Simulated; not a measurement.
Step 1 of the relaxation of Mo on the Ti site in TiSi2 (Fddd), charge 0: positions (Å) and forces (eV/Å). Level of theory: PBE, PAW (plane waves to 420 eV). 4×5×4 shifted k-points, no spin polarisation. The relaxation began from host sites. No random moves were made, so the site's symmetry is held.

```
48
Lattice="9.6101 0.0000 0.0000 0.0000 8.2645 0.0000 0.0000 0.0000 8.5665" Properties=species:S:1:pos:R:3:forces:R:3 pbc="T T T"
Mo     0.0000     0.0000     4.2833    0.0000    0.0000    0.0000
Ti     0.0000     4.1323     0.0000    0.0000    0.0000    0.0000
Ti     1.2013     2.0661     6.4249   -0.0570    0.0866    0.0252
Ti     1.2013     6.1984     2.1416   -0.0570   -0.0866   -0.0252
Ti     2.4025     0.0000     0.0000   -0.0537    0.0000    0.0000
Ti     2.4025     4.1323     4.2833   -0.0894    0.0000    0.0000
Ti     3.6038     2.0661     2.1416   -0.0581   -0.0798    0.0736
Ti     3.6038     6.1984     6.4249   -0.0581    0.0798   -0.0736
Si     0.0000     1.3477     0.0000    0.0000    0.0852    0.0000
Si     0.0000     2.7846     4.2833    0.0000   -0.1412    0.0000
Si     0.0000     5.4799     4.2833    0.0000    0.1412    0.0000
Si     0.0000     6.9168     0.0000    0.0000   -0.0852    0.0000
Si     1.2013     0.7184     2.1416    0.1233    0.2020    0.0256
Si     1.2013     3.4138     2.1416    0.0074   -0.0542   -0.0839
Si     1.2013     4.8507     6.4249    0.0074    0.0542    0.0839
Si     1.2013     7.5461     6.4249    0.1233   -0.2020   -0.0256
Si     2.4025     1.3477     4.2833    0.0473    0.0725   -0.0044
Si     2.4025     2.7846     0.0000    0.0371    0.0315    0.0359
Si     2.4025     5.4799     0.0000    0.0371   -0.0315   -0.0359
Si     2.4025     6.9168     4.2833    0.0473   -0.0725    0.0044
Si     3.6038     0.7184     6.4249    0.0078   -0.0134    0.0192
Si     3.6038     3.4138     6.4249    0.0280    0.0135    0.0233
Si     3.6038     4.8507     2.1416    0.0280   -0.0135   -0.0233
Si     3.6038     7.5461     2.1416    0.0078    0.0134   -0.0192
Ti     4.8051     0.0000     4.2833    0.0000    0.0000    0.0000
Ti     4.8051     4.1323     0.0000    0.0000    0.0000    0.0000
Ti     6.0063     2.0661     6.4249    0.0581   -0.0798   -0.0736
Ti     6.0063     6.1984     2.1416    0.0581    0.0798    0.0736
Ti     7.2076     0.0000     0.0000    0.0537    0.0000    0.0000
Ti     7.2076     4.1323     4.2833    0.0894    0.0000    0.0000
Ti     8.4089     2.0661     2.1416    0.0570    0.0866   -0.0252
Ti     8.4089     6.1984     6.4249    0.0570   -0.0866    0.0252
Si     4.8051     1.3477     0.0000    0.0000    0.0144    0.0000
Si     4.8051     2.7846     4.2833    0.0000    0.0419    0.0000
Si     4.8051     5.4799     4.2833    0.0000   -0.0419    0.0000
Si     4.8051     6.9168     0.0000    0.0000   -0.0144    0.0000
Si     6.0063     0.7184     2.1416   -0.0078   -0.0134   -0.0192
Si     6.0063     3.4138     2.1416   -0.0280    0.0135   -0.0233
Si     6.0063     4.8507     6.4249   -0.0280   -0.0135    0.0233
Si     6.0063     7.5461     6.4249   -0.0078    0.0134    0.0192
Si     7.2076     1.3477     4.2833   -0.0473    0.0725    0.0044
Si     7.2076     2.7846     0.0000   -0.0371    0.0315   -0.0359
Si     7.2076     5.4799     0.0000   -0.0371   -0.0315    0.0359
Si     7.2076     6.9168     4.2833   -0.0473   -0.0725   -0.0044
Si     8.4089     0.7184     6.4249   -0.1233    0.2020   -0.0256
Si     8.4089     3.4138     6.4249   -0.0074   -0.0542    0.0839
Si     8.4089     4.8507     2.1416   -0.0074    0.0542   -0.0839
Si     8.4089     7.5461     2.1416   -0.1233   -0.2020    0.0256
```

The cell's energy here lies 0.029 eV above the relaxed end, reached after 4 steps.
